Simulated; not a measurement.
```
CELL_PARAMETERS angstrom
     16.50000     0.00000     0.00000
      0.00000    15.50000     0.00000
      0.00000     0.00000     6.40439
ATOMIC_POSITIONS crystal
  B  0.40557 0.50000 0.33154
  N  0.40868 0.50000 0.58136
  B  0.45047 0.41554 0.66320
  N  0.45238 0.41906 0.91341
  B  0.45047 0.58446 0.66320
  N  0.45238 0.58094 0.91341
  B  0.49628 0.50000 0.01008
  N  0.49629 0.50000 0.24899
  B  0.54165 0.41637 0.33154
  N  0.54009 0.41924 0.58137
  B  0.54165 0.58363 0.33154
  N  0.54009 0.58076 0.58137
  B  0.58791 0.50000 0.66322
  N  0.58408 0.50000 0.91341
  H  0.36922 0.43496 0.27510
  H  0.36922 0.56504 0.27510
  H  0.34898 0.50000 0.62458
  H  0.41527 0.35062 0.60931
  H  0.39507 0.41640 0.97630
  H  0.47885 0.36490 0.97633
  H  0.41527 0.64938 0.60931
  H  0.39507 0.58360 0.97630
  H  0.47885 0.63510 0.97633
  H  0.50693 0.35033 0.27510
  H  0.61274 0.41538 0.27512
  H  0.56993 0.36420 0.62461
  H  0.50693 0.64967 0.27510
  H  0.61274 0.58462 0.27512
  H  0.56993 0.63580 0.62461
  H  0.65833 0.50000 0.60934
  H  0.61490 0.44850 0.97634
  H  0.61490 0.55150 0.97634
```

These are PBE (plane waves to 420 eV, PAW) values and carry that method's errors. Mesh 1×1×6. No spin polarisation. Isolated but for its images some 11 Å away. An idealised model, cut from the bulk lattice. Only distortions within the start's symmetry and period were free.

Problem. Tabulate the two highest filled and two lowest empty levels along the axis, from the valence top.

Solution. 
```csv
k (2π/c),v2 (eV),v1 (eV),c1 (eV),c2 (eV)
0.000,-0.35,-0.19,4.82,–
0.042,-0.35,-0.19,4.82,–
0.083,-0.35,-0.18,4.83,–
0.125,-0.35,-0.16,4.84,–
0.167,-0.34,-0.14,4.85,–
0.208,-0.34,-0.12,4.86,–
0.250,-0.33,-0.09,4.88,–
0.292,-0.33,-0.07,4.89,–
0.333,-0.33,-0.05,4.90,–
0.375,-0.33,-0.03,4.90,–
0.417,-0.33,-0.01,4.91,–
0.458,-0.33,0.00,4.91,–
0.500,-0.33,0.00,4.91,–
```
A dash stands for levels within 1 eV of the vacuum level or above it.
